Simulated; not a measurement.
```
CELL_PARAMETERS angstrom
     -0.00082    -5.93484    -4.61330
     -5.13153     2.96377    -4.60951
      5.13817     2.96855    -4.61384
ATOMIC_POSITIONS crystal
  Ga 0.36254 0.35767 0.85096
  Ga 0.35990 0.85264 0.35589
  Ga 0.84682 0.35590 0.35569
  Ga 0.85191 0.85388 0.85593
  Ga 0.64763 0.64534 0.14562
  Ga 0.64599 0.14734 0.64344
  Ga 0.14218 0.64286 0.64407
  Sc 0.14275 0.14379 0.14572
  Sc 0.13886 0.14868 0.63991
  Sc 0.14170 0.63927 0.14644
  Ga 0.64341 0.14162 0.14396
  Ga 0.64756 0.64314 0.64081
  Ga 0.85111 0.85595 0.36001
  Ga 0.85071 0.35965 0.85772
  Sc 0.36180 0.85351 0.85284
  Ga 0.36283 0.35735 0.35709
  O  0.74598 0.90165 0.60039
  O  0.75264 0.40246 0.10127
  O  0.25475 0.89371 0.10371
  O  0.25367 0.40858 0.59233
  O  0.26240 0.09404 0.39875
  O  0.25240 0.59068 0.89319
  O  0.75021 0.09967 0.90174
  O  0.75152 0.60059 0.40097
  O  0.88898 0.09392 0.25338
  O  0.90181 0.59592 0.74707
  O  0.40681 0.11026 0.75090
  O  0.40853 0.59511 0.25095
  O  0.09293 0.89513 0.75470
  O  0.09326 0.39412 0.26465
  O  0.59623 0.90048 0.24905
  O  0.60131 0.40654 0.75076
  O  0.09542 0.75508 0.40913
  O  0.09231 0.25795 0.89686
  O  0.60959 0.74463 0.90278
  O  0.59692 0.25094 0.40165
  O  0.88685 0.25150 0.59401
  O  0.89364 0.75340 0.09857
  O  0.40731 0.25586 0.09505
  O  0.40683 0.74923 0.59205
```

Method: PBE (plane waves to 420 eV, PAW). Spin–orbit coupling is left out; PBE gaps are too small against experiment. Its k-point mesh 3×3×3, Fermi–Dirac width 0.01 eV.

Task: Give the composition and order of this alloy cell, and its volume, bond lengths and gap.

Result: A 40-atom cell of (Ga,Sc)2O3 started in the corundum structure, site fractions Ga 0.750, Sc 0.250, short-range order 0.00 in the first shell of the mixed sites (0 is random, a negative value favours unlike neighbours), space group P1 at the end.
- volume per atom = 10.54 Å³
- Ga–O bonds = 2.043 Å on average, from 1.923 to 2.209 (72)
- O–Sc bonds = 2.114 Å on average, from 2.032 to 2.224 (24)
- PBE gap over the mesh and listed points off it = 2.93 eV
